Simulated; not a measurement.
The reference is Al2O3 in the corundum structure (space group R-3c, No. 167).

```
Al2O3
1.0
    2.37887     1.37344     4.33076
   -2.37887     1.37344     4.33076
    0.00000    -2.74688     4.33076
Al O
4 6
Cartesian
  0.00000   0.00000   4.57125
  0.00000   0.00000   1.92489
  0.00000   0.00000   8.42103
  0.00000   0.00000  11.06739
 -0.92146   1.37344   7.57883
 -0.72871  -1.48473   7.57883
  1.65016   0.11129   7.57883
  0.92146  -1.37344   5.41345
  0.72871   1.48473   5.41345
 -1.65016  -0.11129   5.41345
```

Cartesian axes are those of the cell as printed.

The values are results of r2SCAN (PAW, without spin-orbit coupling), earlier PAW set, not measurements.

Strains are applied to the cell and any free atomic positions relax; under stress the whole cell relaxes.

One change was made to it. Results:

The shortest interatomic distance hardly moves (1.855 Å against 1.856 Å in the reference); the band gap stays essentially unchanged (7.14 to 7.15 eV in both).

**Question.** Name the change that was made.
(A) uniaxial stress, 2 GPa compression along z
(B) tensor shear ε_yz = −2.89 %
(C) uniaxial stress, 8 GPa tension along z
(D) strain tensor (xx, yy, zz, yz, xz, xy) = (+3.07, +1.46, −1.18, +0.81, +0.19, −1.22) %

**Answer.** A, uniaxial stress, 2 GPa compression along z. For comparison, the band gap in the other runs: tensor shear ε_yz = −2.89 % gives 7.08 eV; strain tensor (xx, yy, zz, yz, xz, xy) = (+3.07, +1.46, −1.18, +0.81, +0.19, −1.22) % gives 6.42 eV; uniaxial stress, 8 GPa tension along z gives 7.00 eV.

Stability under load was not tested beyond the relaxation.
